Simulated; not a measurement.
Consider CsPbCl3 in the cubic perovskite structure (space group Pm-3m, No. 221; a = 5.6188 Å).

Now apply this change: a hydrostatic pressure of 9 GPa.

Levels (PAW): PBEsol (420 eV, without spin-orbit coupling); r2SCAN (500 eV, no SOC); HSE06 (420 eV, no SOC).

One geometry, relaxed with PBEsol, under each level:

```tsv
level	band gap	lowest conduction level above the VBM at special points	pressure
PBEsol	0.56 eV	R 0.56 eV; M 1.46 eV; Γ 1.84 eV; X 2.27 eV	8.99 GPa
r2SCAN	0.96 eV	R 0.96 eV; M 1.85 eV; Γ 2.38 eV; X 2.66 eV	10.79 GPa
HSE06	[?]	[?]	–
```

### Question
Give the withheld HSE06 results.

### Answer

- HSE06, band gap: 1.20 eV
- HSE06, lowest conduction level above the VBM at special points: R 1.20 eV; M 2.11 eV; Γ 2.60 eV

Single points use the geometry relaxed with PBEsol. Their cutoffs differ, which shifts pressures a little. HSE06 was sampled on its mesh, a few special points and the semilocal edge points, so its gap is an upper bound. With Pb present, leaving out spin-orbit coupling can change the band edges. Load acts through the strain it causes; cell and atoms are relaxed under it. Whether these cells are dynamically stable was not tested. No other phases were tried under pressure. Many cubic perovskites are stable only at high temperature; tilts and polar distortions were not tested. This is not the structure that CsPbCl3 has at room temperature and ambient pressure.
